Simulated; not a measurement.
Levels about the gap of amorphous B$_{40}$C$_{8}$H$_{24}$ (72 atoms in a cell of 633 Å³, 1.45 g/cm³; zone centre alone, so wide bands show as single levels with stretches between that a denser mesh fills), at the geometry that PBE relaxed, where it gives -1.5 GPa on a denser mesh. The participation number counts the atoms over which a state spreads; weights are charges in smoothed Voronoi cells. The levels come from a single point, so bond lengths are those of that geometry. Method of the levels: PBE, scalar-relativistic without spin-orbit coupling. Sampling: the zone centre alone; Fermi-Dirac width 0.05 eV; no spin polarisation. The 0.76 eV between the highest filled and the lowest empty level is a value of this cell at the zone centre alone.

It comes from a melt-quench run on a machine-learned potential (CHGNet), relaxed afterwards by DFT. The hot cell started wider than the set density and was brought back towards it in steps. It is the lowest in DFT energy of 2 quenches. It is a model cell: composition and starting density were chosen by hand, and all elements were melted together. No dispersion term was used. Its density started from a set value of 1.45 and ended at 1.45 g/cm³. The quench (nominally 880 K/ps over its main leg) was far faster than any real one, so the model tends to hold more defects than a real film. Values belong to this one cell and scatter from quench to quench. The volume was held where the preparation left it, at a PBE pressure of -1.5 GPa (tension). Stress components on the final sampling reach 2.4 GPa. On a 2×2×2 Γ-centred mesh force components of up to 0.16 eV/Å stay, since the relaxation ran on one k-point at (1/4, 1/4, 1/4).

```csv
"E - E(highest filled), eV",filling,participation number,largest on,weight B,weight C,weight H
-1.36,filled,31.8,"B, 5 neighbours",0.74,0.17,0.10
-1.04,filled,33.3,"B, 5 neighbours",0.78,0.10,0.12
-0.88,filled,32.2,"B, 5 neighbours",0.79,0.11,0.10
-0.84,filled,27.1,"C, 4 neighbours",0.68,0.21,0.11
-0.81,filled,30.6,"B, 6 neighbours",0.69,0.22,0.09
-0.45,filled,33.7,"C, 4 neighbours",0.69,0.20,0.12
0.00,filled,25.8,"B, 5 neighbours",0.78,0.12,0.10
0.76,empty,15.8,"C, 3 neighbours",0.60,0.29,0.11
0.93,empty,36.3,"B, 6 neighbours",0.78,0.10,0.11
1.28,empty,20.7,"C, 3 neighbours",0.66,0.24,0.10
1.37,empty,29.7,"B, 6 neighbours",0.73,0.14,0.13
1.75,empty,34.1,"B, 4 neighbours",0.79,0.09,0.12
2.06,empty,30.3,"C, 3 neighbours",0.72,0.16,0.12
2.30,empty,33.3,"B, 4 neighbours",0.79,0.10,0.11
```

Most localised among these is the empty level at +0.76 eV, on a C atom, which has 3 neighbours (C 1.43 Å, B 1.58 Å, B 1.63 Å).
